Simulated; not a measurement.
**ZnSe, response to strain**

Consider ZnSe in the zinc blende structure (space group F-43m, No. 216; a = 5.568 Å). Axes: x, y, z lie along the cube axes.

Strains are applied to the cell and any free atomic positions relax.

Level of theory: Kohn–Sham DFT with the LDA functional, run with PAW and 420 eV plane waves, spin-orbit coupling left out.

Candidates:
(a) tensor shear ε_xy = +2.00 %
(b) tensor shear ε_xy = +0.86 %
(c) tensor shear ε_xy = +1.71 %
(d) tensor shear ε_xy = +1.14 %
(e) tensor shear ε_xy = +1.43 %

Notes on the quantities. energy relative to the base: free energy F.

Question: Order them by energy relative to the base, lowest first.

Answer: (b) tensor shear ε_xy = +0.86 % (+0.9 meV/atom), (d) tensor shear ε_xy = +1.14 % (+1.5 meV/atom), (e) tensor shear ε_xy = +1.43 % (+2.4 meV/atom), (c) tensor shear ε_xy = +1.71 % (+3.4 meV/atom), (a) tensor shear ε_xy = +2.00 % (+4.6 meV/atom)

Whether these cells are dynamically stable was not tested.
